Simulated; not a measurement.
Start from Pb in the bcc (W type) structure (space group Im-3m, No. 229; a = 3.9154 Å; a cell from a computed database, its experimental status unchecked).

Calculations: PBEsol (PAW; 420 eV plane waves; scalar-relativistic without spin-orbit coupling).

Before the change:

The pressure comes out as 0.0 GPa and the band gap is zero.

It is then changed as follows: the cell is scaled by 0.9807 in all directions, atoms relaxed at fixed cell.

What does the calculation give for the energy relative to the base, pressure and band gap after the change?

The energy rises by 16 meV/atom; the pressure goes from zero to 3.1 GPa; the band gap remains zero.

The cells carry an imposed strain or load. No phonon test of stability was made. This is not the structure that Pb has at room temperature and ambient pressure.
